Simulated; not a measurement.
Base system: MoSi2 (space group I4/mmm, No. 139; a = 3.217 Å, c = 7.875 Å; relaxed with 0.1 eV smearing). Axes: x, y, z lie along a, b, c of the conventional cell.

Calculations: PBE, PAW, 420 eV (no spin-orbit coupling).

Now apply this change: uniaxial strain ε_xx = −1.00 %, all other strain components held at zero, atoms relaxed at fixed cell.

Q: Predict the stress tensor and what it implies for the stiffness.

A: Stress of the strained cell less that of the base (GPa, compression positive):
```
    4.0     0.0     0.0
    0.0     1.2     0.0
    0.0     0.0     0.9
```

Then −Δσ_ii/ε with ε = -0.0100 gives relaxed-ion elastic constants: C11 ≈ 401 GPa, C12 ≈ 116 GPa and C13 ≈ 92 GPa.

No phonon test of stability was made. All final runs are without spin polarisation.
